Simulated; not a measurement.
**Short convergence ladders for NaGa (Cmcm, 4 atoms in the cell)**

```
CELL_PARAMETERS angstrom
      3.01918    -3.38665     0.00000
      3.01918     3.38665     0.00000
      0.00000     0.00000     4.88306
ATOMIC_POSITIONS crystal
  Na 0.63461 0.36539 0.25000
  Na 0.36539 0.63461 0.75000
  Ga 0.08656 0.91344 0.25000
  Ga 0.91344 0.08656 0.75000
```

Base method: LDA (PW92), default PAW files made with PBE (plane waves).

Base settings: basis.ecutwfc = 30.9 Ry; kpoints.mp_grid.grid = 7 7 7; hamiltonian.xc = lda; hamiltonian.pseudopotentials = {kind: paw} (the program's default PAW files); scf.occupations.method = gaussian; scf.occupations.width = 0.0073 Ry.

Core times come from one kind of shared machine, to one figure; runs under 30 s give none.

Negative frequencies stand for imaginary ones: at the end of both phonon ladders this unrelaxed Cmcm cell is unstable against an optical mode. The positive value at 15.4 Ry comes from the low cutoff.

**Zone-centre phonons against the cutoff**

In this ladder: phonons.method = dfpt.

The mesh stays at the base's, so the ladder's end is converged at best in this setting alone.

Frequencies are those of the unrelaxed cell, without the LO-TO term of polar crystals.

Only quantities that move along the ladder and can be compared are tabulated.

| basis.ecutwfc | highest zone-centre frequency (cm⁻¹) | lowest optical frequency (cm⁻¹) | core time / last (rough) |
|---|---|---|---|
| 15.4 Ry | 190.3 | 44.1 | 0.3 |
| 18.4 Ry | 182.9 | -45.0 | 0.4 |
| 21.7 Ry | 179.5 | -43.1 | 0.5 |
| 26.1 Ry | 179.4 | -44.1 | 0.5 |
| 30.9 Ry | 179.4 | -44.0 | 0.6 |
| 37.1 Ry | 179.4 | -44.0 | 0.8 |
| 46.3 Ry | 179.4 | -44.0 | 1 |

Coarsest basis.ecutwfc that holds the highest zone-centre frequency within 2 cm⁻¹ of the last step, with all finer ones: 21.7 Ry; the step before is off by 3.5 cm⁻¹.

Coarsest basis.ecutwfc that holds the lowest optical frequency within 5 cm⁻¹ of the last step, with all finer ones: 18.4 Ry, at about 0.4 of the last step's time; the step before is off by 88 cm⁻¹.

**Zone-centre phonons against the mesh**

In this ladder: phonons.method = dfpt.

Frequencies are those of the unrelaxed cell, without the LO-TO term of polar crystals.

Only quantities that move along the ladder and can be compared are tabulated.

| kpoints.mp_grid.grid | highest zone-centre frequency (cm⁻¹) | lowest optical frequency (cm⁻¹) | core time / last (rough) |
|---|---|---|---|
| 2 2 2 | 226.6 | -41.6 | – |
| 3 3 3 | 192.3 | -25.1 | – |
| 4 4 4 | 173.5 | -36.1 | 0.03 |
| 5 5 4 | 191.2 | -23.6 | 0.04 |
| 6 6 5 | 181.2 | -32.0 | 0.05 |
| 9 9 8 | 181.4 | -39.1 | 0.2 |
| 13 13 12 | 179.8 | -40.1 | 1 |

Coarsest kpoints.mp_grid.grid that holds the lowest optical frequency within 5 cm⁻¹ of the last step, with all finer ones: 9 9 8, at about 0.2 of the last step's time; the step before is off by 8.1 cm⁻¹.

Coarsest kpoints.mp_grid.grid that holds the highest zone-centre frequency within 10 cm⁻¹ of the last step, with all finer ones: 6 6 5, at about 0.05 of the last step's time; the step before is off by 11 cm⁻¹.

**The force threshold of a relaxation**

On NaGa (Cm, 4 atoms in the cell): one atom moved by 0.15 angstrom.

In this ladder: relax = atoms.

The mesh stays at the base's, so the ladder's end is converged at best in this setting alone.

Only quantities that move along the ladder and can be compared are tabulated.

| relax.f_tol | free energy less the last step's (meV/atom) | largest force left (eV/Å) | relaxation steps | core time / last (rough) |
|---|---|---|---|---|
| 0.2 eV/Å | 2.62 | 0.1374 | 2 | 0.3 |
| 0.1 eV/Å | 0.05 | 0.0199 | 3 | 0.5 |
| 0.05 eV/Å | 0.05 | 0.0198 | 3 | 0.5 |
| 0.03 eV/Å | 0.05 | 0.0198 | 3 | 0.5 |
| 0.02 eV/Å | 0.05 | 0.0197 | 4 | 0.6 |
| 0.01 eV/Å | 0.00 | 0.0047 | 4 | 0.7 |
| 0.005 eV/Å | 0.00 | 0.0041 | 4 | 0.6 |
| 0.002 eV/Å | 0.00 | 0.0002 | 6 | 0.9 |
| 0.001 eV/Å | 0.00 | 0.0002 | 6 | 1 |

Coarsest relax.f_tol that holds the largest force left within 0.01 eV/Å of the last step, with all finer ones: 0.01 eV/Å; the step before is off by 0.020 eV/Å.

Coarsest relax.f_tol that holds the free energy within 0.1 meV/atom of the last step, with all finer ones: 0.1 eV/Å; the step before is off by 2.6 meV/atom.

On the base run: the starting cell comes from a database of computed structures (which also holds hypothetical and non-ambient phases and stackings), without a prior relaxation at this level. Its lattice was rescaled by up to half a per cent.

Keys are those of the program.
